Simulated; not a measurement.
A geometry from early in the relaxation of a constructed model of the (111) surface of fcc Ag, a pseudomorphic layer of Ge in the host's stacking (bottom of the slab: a bare face, its two planes held).

```xyz
7
Lattice="2.9334 0.0000 0.0000 -1.4667 2.5404 0.0000 0.0000 0.0000 30.5000" Properties=species:S:1:pos:R:3 pbc="T T T"
Ag     0.0000     1.6936     8.1663
Ag     1.4667     0.8468    10.5614
Ag     0.0000     0.0000    12.9565
Ag     0.0000     1.6936    15.3516
Ag     1.4667     0.8468    17.7467
Ag     0.0000     0.0000    20.1418
Ge     0.0000     1.6936    22.3337
```

Model: 7-atom slab, 14.2 Å thick at the start with caps and adatoms, 15x15x1 mesh, Fermi-Dirac 0.1 eV, dipole correction, one frame; start symmetry kept, larger cells not searched; no spin, no spin-orbit, no U.

Question: Which of the free atoms feel forces over three tenths of the largest in PBE, and what are they? Held atoms (counted from 1): 1, 2.

Answer: 

| atom | Fx (eV/Å) | Fy | Fz |
|---|---|---|---|
| Ge7 | 0.00 | 0.00 | 0.52 |
| Ag6 | 0.00 | 0.00 | -0.44 |
